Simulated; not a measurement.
The reference is WSe₂ in the 2H-MoS2 type structure (space group P6_3/mmc, No. 194; a = 3.279 Å, c = 12.786 Å; layered, stacked along the Cartesian z axis).

Method: PBE-D3(BJ), scalar-relativistic without spin-orbit coupling, earlier PAW set.

Base values:

- Band gap = 0.87 eV
- Valence-band top at Γ = 0.00, -0.96, -1.20 eV
- In-plane lattice parameter a = 3.279 Å

The change: a free-standing slab of 4 layers (12 atoms, 3 a layer) is cut normal to the stacking axis, with 15 Å of vacuum and the in-plane cell relaxed.

### Question
What does the calculation give for the band gap, excess energy per area of both faces, valence-band top at Γ, in-plane lattice parameter a and thickness between the outermost nuclei after the change?

### Answer
The band gap rises by 0.13 eV, from 0.87 eV to 1.00 eV; the excess energy per area of both faces (slab less bulk energy over the cell's area: twice a surface energy) is 0.62 J/m²; the valence-band top at Γ (three highest levels, from the VBM) goes from 0.00, -0.96, -1.20 eV to 0.00, -0.14, -0.44 eV; the in-plane lattice parameter a increases by 0.002 Å (3.279 Å → 3.281 Å); the thickness between the outermost nuclei comes out as 22.56 Å.

Slab and bulk use different k-meshes, which limits the precision of the excess energy. Spin-orbit coupling, missing from the scalar runs, can matter with W. Stability against distortions was not tested.
